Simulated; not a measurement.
Starting geometry of a relaxation of a model of amorphous Si44O63N22H2 on silicon (001), as a machine-learned potential (CHGNet) left it. It is a model cell: composition and starting density were chosen by hand.

```yaml
crystal:
  lattice:
    - [10.94000, 0.00000, 0.00000]
    - [0.00000, 10.94000, 0.00000]
    - [0.00000, 0.00000, 26.09514]
  atoms:
    - { symbol: Si, position: [0.21459, 0.36279, 0.97142] }
    - { symbol: Si, position: [0.32868, 0.08397, 0.02635] }
    - { symbol: Si, position: [0.17979, 0.92938, 0.02743] }
    - { symbol: Si, position: [0.38428, 0.63426, 0.02125] }
    - { symbol: Si, position: [0.62776, 0.37135, 0.01347] }
    - { symbol: Si, position: [0.87361, 0.09988, 0.01292] }
    - { symbol: Si, position: [0.58287, 0.85890, 0.01503] }
    - { symbol: Si, position: [0.98625, 0.52859, 0.99222] }
    - { symbol: Si, position: [0.00530, 0.00066, 0.06886] }
    - { symbol: Si, position: [0.24732, 0.26732, 0.05491] }
    - { symbol: Si, position: [0.94797, 0.55663, 0.07617] }
    - { symbol: Si, position: [0.24889, 0.75087, 0.06793] }
    - { symbol: Si, position: [0.48956, 0.99211, 0.07072] }
    - { symbol: Si, position: [0.75347, 0.24485, 0.06239] }
    - { symbol: Si, position: [0.50676, 0.49885, 0.06507] }
    - { symbol: Si, position: [0.78441, 0.72205, 0.07765] }
    - { symbol: Si, position: [0.12358, 0.14371, 0.11392] }
    - { symbol: Si, position: [0.36977, 0.38047, 0.11288] }
    - { symbol: Si, position: [0.11904, 0.63442, 0.12067] }
    - { symbol: Si, position: [0.37023, 0.86805, 0.12298] }
    - { symbol: Si, position: [0.62517, 0.12456, 0.11438] }
    - { symbol: Si, position: [0.86645, 0.38103, 0.11641] }
    - { symbol: Si, position: [0.62858, 0.61798, 0.12055] }
    - { symbol: Si, position: [0.88879, 0.87324, 0.12211] }
    - { symbol: Si, position: [0.99865, 0.26376, 0.16667] }
    - { symbol: Si, position: [0.24554, 0.00981, 0.16693] }
    - { symbol: Si, position: [0.00763, 0.75438, 0.17832] }
    - { symbol: Si, position: [0.24585, 0.50432, 0.16928] }
    - { symbol: Si, position: [0.49507, 0.25262, 0.16381] }
    - { symbol: Si, position: [0.75548, 0.00362, 0.16576] }
    - { symbol: Si, position: [0.50111, 0.74137, 0.17089] }
    - { symbol: Si, position: [0.74906, 0.49721, 0.17461] }
    - { symbol: Si, position: [0.12169, 0.38055, 0.22148] }
    - { symbol: Si, position: [0.37337, 0.12948, 0.21679] }
    - { symbol: Si, position: [0.13615, 0.88554, 0.22414] }
    - { symbol: Si, position: [0.37110, 0.62572, 0.22418] }
    - { symbol: Si, position: [0.61447, 0.37153, 0.21982] }
    - { symbol: Si, position: [0.87821, 0.13133, 0.21667] }
    - { symbol: Si, position: [0.63634, 0.87008, 0.21456] }
    - { symbol: Si, position: [0.87540, 0.62772, 0.22830] }
    - { symbol: Si, position: [0.00803, 0.01469, 0.26980] }
    - { symbol: Si, position: [0.24565, 0.24792, 0.27035] }
    - { symbol: Si, position: [0.00169, 0.49876, 0.27988] }
    - { symbol: Si, position: [0.26512, 0.76979, 0.27858] }
    - { symbol: Si, position: [0.50189, 0.99064, 0.25979] }
    - { symbol: Si, position: [0.74192, 0.24374, 0.26797] }
    - { symbol: Si, position: [0.49401, 0.49395, 0.27309] }
    - { symbol: Si, position: [0.74978, 0.76319, 0.27632] }
    - { symbol: Si, position: [0.12874, 0.12989, 0.32700] }
    - { symbol: Si, position: [0.35926, 0.37806, 0.32198] }
    - { symbol: Si, position: [0.16363, 0.69598, 0.34951] }
    - { symbol: Si, position: [0.42810, 0.85882, 0.32330] }
    - { symbol: Si, position: [0.62215, 0.10149, 0.31382] }
    - { symbol: Si, position: [0.86482, 0.36385, 0.31996] }
    - { symbol: Si, position: [0.70080, 0.47263, 0.35376] }
    - { symbol: Si, position: [0.87154, 0.90201, 0.31736] }
    - { symbol: Si, position: [0.96942, 0.22093, 0.37160] }
    - { symbol: Si, position: [0.38800, 0.04060, 0.37004] }
    - { symbol: Si, position: [0.94045, 0.83656, 0.39671] }
    - { symbol: Si, position: [0.21521, 0.48601, 0.36460] }
    - { symbol: Si, position: [0.49307, 0.28999, 0.37818] }
    - { symbol: Si, position: [0.86425, 0.03961, 0.38835] }
    - { symbol: Si, position: [0.59943, 0.71853, 0.33625] }
    - { symbol: Si, position: [0.86560, 0.46490, 0.44369] }
    - { symbol: Si, position: [0.59462, 0.21125, 0.86002] }
    - { symbol: Si, position: [0.73512, 0.09140, 0.48452] }
    - { symbol: Si, position: [0.50111, 0.25931, 0.49354] }
    - { symbol: Si, position: [0.10687, 0.87923, 0.71383] }
    - { symbol: Si, position: [0.65055, 0.16800, 0.65949] }
    - { symbol: Si, position: [0.10241, 0.74984, 0.61739] }
    - { symbol: Si, position: [0.03408, 0.31181, 0.84529] }
    - { symbol: Si, position: [0.19474, 0.37323, 0.47258] }
    - { symbol: Si, position: [0.23299, 0.62763, 0.53472] }
    - { symbol: Si, position: [0.10997, 0.63617, 0.92981] }
    - { symbol: Si, position: [0.39056, 0.31613, 0.65751] }
    - { symbol: Si, position: [0.15517, 0.54855, 0.81899] }
    - { symbol: Si, position: [0.20189, 0.32456, 0.79191] }
    - { symbol: Si, position: [0.07085, 0.13106, 0.92157] }
    - { symbol: Si, position: [0.78184, 0.40184, 0.84537] }
    - { symbol: Si, position: [0.87774, 0.89838, 0.80661] }
    - { symbol: Si, position: [0.61789, 0.44950, 0.66243] }
    - { symbol: Si, position: [0.35429, 0.19633, 0.82555] }
    - { symbol: Si, position: [0.42191, 0.55069, 0.72842] }
    - { symbol: Si, position: [0.92438, 0.16708, 0.62320] }
    - { symbol: Si, position: [0.95192, 0.26740, 0.51736] }
    - { symbol: Si, position: [0.60021, 0.90507, 0.64992] }
    - { symbol: Si, position: [0.55813, 0.69568, 0.92457] }
    - { symbol: Si, position: [0.15064, 0.87878, 0.52601] }
    - { symbol: Si, position: [0.16670, 0.15441, 0.69325] }
    - { symbol: Si, position: [0.46138, 0.96484, 0.75859] }
    - { symbol: Si, position: [0.89513, 0.46368, 0.69597] }
    - { symbol: Si, position: [0.24525, 0.81395, 0.81110] }
    - { symbol: Si, position: [0.44938, 0.46726, 0.56919] }
    - { symbol: Si, position: [0.39828, 0.76719, 0.71613] }
    - { symbol: Si, position: [0.47305, 0.39259, 0.91902] }
    - { symbol: Si, position: [0.89046, 0.99338, 0.53972] }
    - { symbol: Si, position: [0.69159, 0.07214, 0.77465] }
    - { symbol: Si, position: [0.37899, 0.02105, 0.49442] }
    - { symbol: Si, position: [0.67732, 0.58736, 0.76258] }
    - { symbol: Si, position: [0.48642, 0.67471, 0.60252] }
    - { symbol: Si, position: [0.61032, 0.86557, 0.53410] }
    - { symbol: Si, position: [0.82518, 0.81113, 0.73032] }
    - { symbol: Si, position: [0.71204, 0.54031, 0.93178] }
    - { symbol: Si, position: [0.22969, 0.88793, 0.89811] }
    - { symbol: Si, position: [0.63159, 0.82365, 0.82792] }
    - { symbol: Si, position: [0.88578, 0.88607, 0.64302] }
    - { symbol: Si, position: [0.71776, 0.69949, 0.44874] }
    - { symbol: Si, position: [0.51190, 0.95532, 0.91148] }
    - { symbol: O, position: [0.96854, 0.26665, 0.58011] }
    - { symbol: O, position: [0.98555, 0.66790, 0.96269] }
    - { symbol: O, position: [0.16763, 0.23945, 0.93865] }
    - { symbol: O, position: [0.84777, 0.76993, 0.43950] }
    - { symbol: O, position: [0.33475, 0.41087, 0.93918] }
    - { symbol: O, position: [0.18018, 0.00583, 0.69926] }
    - { symbol: O, position: [0.79556, 0.65610, 0.73380] }
    - { symbol: O, position: [0.20107, 0.49081, 0.51075] }
    - { symbol: O, position: [0.77203, 0.84283, 0.84776] }
    - { symbol: O, position: [0.63145, 0.72018, 0.39888] }
    - { symbol: O, position: [0.57589, 0.07510, 0.88454] }
    - { symbol: O, position: [0.02010, 0.16870, 0.86435] }
    - { symbol: O, position: [0.70688, 0.68896, 0.93651] }
    - { symbol: O, position: [0.64235, 0.74578, 0.49944] }
    - { symbol: O, position: [0.86755, 0.38059, 0.49794] }
    - { symbol: O, position: [0.71324, 0.79774, 0.02926] }
    - { symbol: O, position: [0.61318, 0.69227, 0.79846] }
    - { symbol: O, position: [0.15846, 0.41385, 0.41453] }
    - { symbol: O, position: [0.13007, 0.99377, 0.91475] }
    - { symbol: O, position: [0.08988, 0.27786, 0.49337] }
    - { symbol: O, position: [0.99416, 0.52703, 0.65638] }
    - { symbol: O, position: [0.95618, 0.13203, 0.96068] }
    - { symbol: O, position: [0.07967, 0.59058, 0.87176] }
    - { symbol: O, position: [0.36306, 0.95394, 0.91569] }
    - { symbol: O, position: [0.27315, 0.62035, 0.38287] }
    - { symbol: O, position: [0.73266, 0.46187, 0.98346] }
    - { symbol: O, position: [0.70595, 0.30031, 0.87993] }
    - { symbol: O, position: [0.63743, 0.20053, 0.49297] }
    - { symbol: O, position: [0.16089, 0.87094, 0.58943] }
    - { symbol: O, position: [0.81337, 0.50534, 0.88815] }
    - { symbol: O, position: [0.62173, 0.36634, 0.38392] }
    - { symbol: O, position: [0.44169, 0.28886, 0.43776] }
    - { symbol: O, position: [0.15122, 0.76464, 0.67698] }
    - { symbol: O, position: [0.70728, 0.46995, 0.79937] }
    - { symbol: O, position: [0.49541, 0.74327, 0.98209] }
    - { symbol: O, position: [0.68029, 0.10645, 0.71487] }
    - { symbol: O, position: [0.03560, 0.17770, 0.66450] }
    - { symbol: O, position: [0.54460, 0.31474, 0.96432] }
    - { symbol: O, position: [0.29375, 0.20225, 0.66496] }
    - { symbol: O, position: [0.82998, 0.04465, 0.79410] }
    - { symbol: O, position: [0.12644, 0.84835, 0.77408] }
    - { symbol: O, position: [0.95168, 0.76945, 0.61328] }
    - { symbol: O, position: [0.51290, 0.38933, 0.52341] }
    - { symbol: O, position: [0.41011, 0.15753, 0.51917] }
    - { symbol: O, position: [0.40830, 0.10084, 0.77612] }
    - { symbol: O, position: [0.59951, 0.04954, 0.62663] }
    - { symbol: O, position: [0.73586, 0.05133, 0.42465] }
    - { symbol: O, position: [0.63698, 0.19427, 0.80080] }
    - { symbol: O, position: [0.00439, 0.91754, 0.51520] }
    - { symbol: O, position: [0.36173, 0.36958, 0.59987] }
    - { symbol: O, position: [0.23969, 0.99491, 0.51186] }
    - { symbol: O, position: [0.76559, 0.45405, 0.65980] }
    - { symbol: O, position: [0.25503, 0.66347, 0.81546] }
    - { symbol: O, position: [0.15134, 0.22781, 0.74638] }
    - { symbol: O, position: [0.89953, 0.34039, 0.81811] }
    - { symbol: O, position: [0.74844, 0.55598, 0.46102] }
    - { symbol: O, position: [0.36284, 0.42683, 0.69789] }
    - { symbol: O, position: [0.59074, 0.94905, 0.96421] }
    - { symbol: O, position: [0.78632, 0.21100, 0.63962] }
    - { symbol: O, position: [0.20378, 0.75443, 0.92867] }
    - { symbol: O, position: [0.15310, 0.62654, 0.59023] }
    - { symbol: O, position: [0.48153, 0.92739, 0.51657] }
    - { symbol: O, position: [0.39165, 0.01724, 0.43295] }
    - { symbol: N, position: [0.55443, 0.53433, 0.91169] }
    - { symbol: N, position: [0.53819, 0.81520, 0.88053] }
    - { symbol: N, position: [0.87725, 0.13232, 0.50745] }
    - { symbol: N, position: [0.46432, 0.29248, 0.86367] }
    - { symbol: N, position: [0.08793, 0.78408, 0.39539] }
    - { symbol: N, position: [0.95440, 0.88773, 0.70260] }
    - { symbol: N, position: [0.13023, 0.49862, 0.96751] }
    - { symbol: N, position: [0.37089, 0.84733, 0.77509] }
    - { symbol: N, position: [0.51747, 0.14101, 0.36138] }
    - { symbol: N, position: [0.90971, 0.01488, 0.60529] }
    - { symbol: N, position: [0.74439, 0.86418, 0.67172] }
    - { symbol: N, position: [0.60164, 0.94777, 0.78866] }
    - { symbol: N, position: [0.55768, 0.52943, 0.61073] }
    - { symbol: N, position: [0.55262, 0.29425, 0.66109] }
    - { symbol: N, position: [0.09811, 0.55517, 0.32821] }
    - { symbol: N, position: [0.48493, 0.90160, 0.69533] }
    - { symbol: N, position: [0.59097, 0.56320, 0.31950] }
    - { symbol: N, position: [0.57881, 0.52729, 0.71838] }
    - { symbol: N, position: [0.73242, 0.96539, 0.52646] }
    - { symbol: N, position: [0.38959, 0.60993, 0.55479] }
    - { symbol: N, position: [0.57531, 0.80954, 0.59541] }
    - { symbol: N, position: [0.19472, 0.74784, 0.49944] }
    - { symbol: H, position: [0.02561, 0.47475, 0.62911] }
    - { symbol: H, position: [0.12625, 0.77001, 0.43219] }
```

Level of theory: PBE, scalar-relativistic without spin-orbit coupling (plane waves to 420 eV, PAW). Sampling: the zone centre alone; Fermi-Dirac width 0.05 eV; no spin polarisation. One k-point is coarse where levels lie close to the Fermi energy, as here: forces can move by some tenths of an eV/Å on a denser mesh. The cell may change along c alone.

Bonds are counted up to Si-Si 2.60 Å, Si-O 1.98 Å, Si-N 2.12 Å, Si-H 1.70 Å, O-O 1.58 Å, O-N 1.64 Å, O-H 1.16 Å, N-N 1.70 Å, N-H 1.22 Å, H-H 0.90 Å. Two cations that share two anions don't count as bonded, nor two that share one unless they lie closer than Si-Si 2.38 Å.

Problem. What does the relaxation do?

Solution. The energy falls by 40 meV/atom in 55 steps, and the largest force component goes from 1.83 to 0.027 eV/Å. The calculation finished and met its thresholds. The volume changes by +1.5 %, to 3169.3 Å³ (the energy change holds a step of up to some meV/atom where a fresh plane-wave basis is taken at the new cell). Stress components of up to 1.6 GPa stay. Mean coordination at one set of cut-offs (metal atoms count anions alone where O, N, F or Cl are present; crystal and film together): Si 3.77 to 3.82, O 2.00 to 2.03, N 2.95 to 2.95, H 1.00 to 1.00. A later run seeded with moments kept them and lay lower, so this end isn't the lowest state found.

Problem. Which 6 atoms move most, and how (Å, apart from the cell's own change and a common shift)?

Solution. 
```tsv
atom	dx	dy	dz
O131	1.99	-0.25	0.63
Si74	1.40	0.19	0.43
N178	-0.47	-1.15	0.37
O110	1.23	-0.26	0.19
Si62	0.34	0.56	0.87
O161	-0.82	0.00	-0.08
```
